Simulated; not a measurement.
# Smallest gap, direct or indirect, on the k points sampled of SrTe (Pm-3m, No. 221; start mp-10653; another space group than a measured phase of this formula) at several levels of theory

No measured value is used here.

| level (code) | value (eV) |
|---|---|
| LDA | 0.27 |
| PBEsol | 0.31 |
| PBEsol+SOC | 0.30 |
| r²SCAN | 0.83 |
| r²SCAN0 | [?] |

Task: Fill in the missing entries.

Result: 
- r²SCAN0, value (eV): 1.94

Computed values are for a static lattice. Spin–orbit coupling is included only where a level's name says +SOC; with heavier elements it mostly lowers gaps and can invert bands.  Values are at the PBEsol cell. Cutoffs and k meshes differ between the levels. The program's density-functional and Hartree–Fock values are scalar-relativistic unless marked +SOC, with PAW data made under PBE.

A start named mp-… is a Materials Project structure, which can be a computed phase never made.
